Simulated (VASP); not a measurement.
# Li2Se: shear stress against shear

Li2Se (antifluorite, Fm-3m, 18.000 Å³/atom and stress up to 0.05 GPa in the relaxed cell, cube axes along x, y and z) under an engineering shear γ in the xy plane. PBE in VASP (plane waves, PAW), 600 eV, 10×10×10 Γ-centred mesh, Gaussian smearing 0.05 eV; ions are relaxed, or left where forces stay under 0.02 eV/Å, within the symmetry of each cell. Stress is positive for a compressed cell.

Here s stands for strain and y for shear stress.

```csv
strain (%),shear stress (GPa)
0.00,0.00
1.00,-0.29
1.50,-0.42
2.00,-0.56
3.00,?
```

**Question.** Fit y against s with a straight line, and predict the withheld value at s = 3.00.

**Answer.** Means: s 1.1250, y -0.318. About the means, the sum of products is -0.61125 and the sum of squares of s is 2.1875; the slope is their ratio. Least squares gives y = -0.003 - 0.2794·s. Residuals (row less fit): 0.003, -0.008, 0.002, 0.002; standard error 0.006 (degrees of freedom: 2). The slope gives the elastic constant C44 = 27.9 ± 0.4 GPa (± standard error of the fit, which holds the terms cut off). At the withheld row, y = -0.003 - 0.2794 × 3.0 = -0.841 GPa. The calculation gives -0.84 GPa, which the fit meets to the printed digits. The row lies outside the fitted rows, so this is an extrapolation. From the scatter of the fitted rows alone, a prediction at this place has a standard error of 0.010 GPa, so the miss is 0.1 times that.

Rows are the converged runs of the series near zero and its far end, less any whose ions stayed unrelaxed beside relaxed ones; series whose fitted rows scatter by over a few per cent of the range, as at a crossing or softening among them, aren't shown in this form. Most that stay on the fit to the last digits aren't either.
